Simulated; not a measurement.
SrTe (Pm-3m, No. 221, 2 atoms in the cell; start mp-10653; a measured phase of this formula has another space group), treated with HSE06 (PAW).

Settings: plane-wave cutoff 520 eV, 6×6×6 k mesh, finite displacements, scalar-relativistic PAW data made under PBE.

Cell (relaxed at this level):

```
CELL_PARAMETERS angstrom
      4.06804     0.00000     0.00000
      0.00000     4.06804     0.00000
      0.00000     0.00000     4.06804
ATOMIC_POSITIONS crystal
  Sr 0.00000 0.00000 0.00000
  Te 0.50000 0.50000 0.50000
```

### Question
Predict the zone-centre TO phonon frequency.

### Answer

* **zone-centre TO phonon frequency**: 74 cm⁻¹

Note: the relaxation could not lower the start's symmetry, so the cell can be a saddle point above a distorted one; the run finds an imaginary mode (52i cm⁻¹), so the cell is a saddle point at this level.

Spin–orbit coupling is not included.

The result took around 60 core-minutes (rough).

A start named mp-… is a Materials Project structure, which need not be a measured phase.

The program is a code for electronic structure.
